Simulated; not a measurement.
The parent structure is SiC (space group P6_3mc, No. 186; a = 3.094 Å, c = 10.129 Å).

The values are results of an electronic-structure code, PBE, PAW, cutoff 420 eV, without spin-orbit coupling, earlier PAW set, not measurements.

Before the change:

| Property | Value |
|---|---|
| Electron mass | 0.28, 0.31, 0.57 mₑ (at M) |
| Valence-band top at Γ | 0.00, 0.00, -0.05 eV |

The change: every lattice vector is stretched by 4.04 %; the atoms relax in the strained cell.

Q: What happens to the electron mass?

A: The electron mass (principal values) becomes 0.28, 0.30, 0.88 mₑ (at M) (base: 0.28, 0.31, 0.57 mₑ (at M)).

Q: Predict the new valence-band top at Γ.

A: The valence-band top at Γ (three highest levels, from the VBM) goes from 0.00, 0.00, -0.05 eV to 0.00, 0.00, -0.04 eV.

The levels and masses belong to the bands next to the band gap. Masses are band curvatures over ±0.01 Å⁻¹ around the edge. No phonon test of stability was made.
